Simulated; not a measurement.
A structure of ZrSe2 monolayer (ZrSe2 octahedral (1T)) off equilibrium:

```
CELL_PARAMETERS angstrom
      3.77000     0.00000     0.00000
     -1.88500     3.26492     0.00000
      0.00000     0.00000    21.16000
ATOMIC_POSITIONS crystal
  Se 0.66667 0.33333 0.42533
  Zr 0.00000 0.00000 0.50000
  Se 0.33333 0.66667 0.57467
```

Method: PBE+D3(BJ) (plane waves to 420 eV, PAW). No spin–orbit coupling. Its k-point mesh 12×12×1, Fermi–Dirac width 0.01 eV.

**Question.** What forces act on the atoms (eV/Å, in the order given)?

**Answer.** 
| atom | Fx | Fy | Fz |
|---|---|---|---|
| Se1 | 0.000 | 0.000 | -0.070 |
| Zr2 | 0.000 | 0.000 | 0.000 |
| Se3 | 0.000 | 0.000 | 0.070 |
